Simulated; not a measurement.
Step by step: reaction energy

We look at the reaction energy. Reaction: Sr (fcc) + 4 La(BC)3 (Pm-3n) → SrLa3(BC)12 (Pmmm) + La (P6₃/mmc). A negative value means that the right-hand side lies lower.

SrLa3(BC)12 (Pmmm), 28 atoms in the cell; this is a structure built by hand that this text hasn't matched to a measured one. Conventional cell: a = 4.898 Å, b = 4.899 Å, c = 9.807 Å, α = 90.00°, β = 90.00°, γ = 90.00°.

La(BC)3 (Pm-3n), 14 atoms in the cell; this is a structure built by hand that this text hasn't matched to a measured one. Conventional cell: a = 4.908 Å, b = 4.908 Å, c = 4.908 Å, α = 90.00°, β = 90.00°, γ = 90.00°.

The program with PAW potentials; structures come from PBE relaxations, nuclei static, no net charge. The program runs with its PAW set soft_1. Other levels take these structures. The lattices are those relaxed with PBE, so at other levels the solids can be strained. Larger cells are relaxed from a start prepared with the learned potential CHGNet, on a coarser mesh till forces fall under 0.03 eV/Å, which some starts already meet. A dispersion term (D3(BJ), or D4 for r2SCAN) was computed beside these levels and is taken off wherever the name lacks it. Space groups of crystals are read within 0.01 Å. Spin-orbit coupling is left out.

Total energies of the cells in eV, at zero smearing width. They compare only within one column; the weights balance every element.

```
cell                atoms  weight        r2SCAN
------------------  -----  ------  ------------
SrLa3(BC)12 (Pmmm)     28      +4  -27251.40034
La (P6₃/mmc)            4      +1  -25059.48582
Sr (fcc)                1      −4   -3555.12974
La(BC)3 (Pm-3n)        14      −8  -14980.92862
```

r2SCAN: 4 × (-27251.40034) + (-25059.48582) − 4 × (-3555.12974) − 8 × (-14980.92862) = 2.861 eV; dividing by 4 gives 0.72 eV.

What follows from the r2SCAN value: Per mole of the reaction as written, 0.715 eV × 96.485 = 69.0 kJ.
